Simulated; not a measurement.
Cubic perovskite CsHgBr3 (idealised or unconfirmed structure) was calculated with HSE06 (plane waves, PAW).

Run with plane-wave cutoff 460 eV, 6×6×6 k mesh, Fermi–Dirac smearing 0.05 eV, scalar-relativistic PAW data made under PBE.

Equation-of-state points:

| V (Å³/atom) | E − E_lowest (meV/atom) |
|---|---|
| 33.606 | 8.55 |
| 34.057 | 4.69 |
| 34.490 | 2.12 |
| 35.375 | 0.00 |
| 36.259 | 1.56 |
| 37.144 | 6.28 |

Fit the third-order Birch–Murnaghan equation and give B0 and B′.

V0 = 35.419 Å³/atom, B0 = 26.5 GPa, B′ = 5.2 (fit to the energies at full precision).

Note: the relaxation could not lower the start's symmetry, so the cell can be a saddle point above a distorted one.

Spin–orbit coupling is not included; it can shift volumes and moduli of such heavy elements.

In this run the cubic cell is a metal, with bands overlapping by about 0.49 eV on the k mesh, so the volume and modulus are those of a metallic state, not of an insulating halide.

Static lattice: no zero-point or thermal effects.
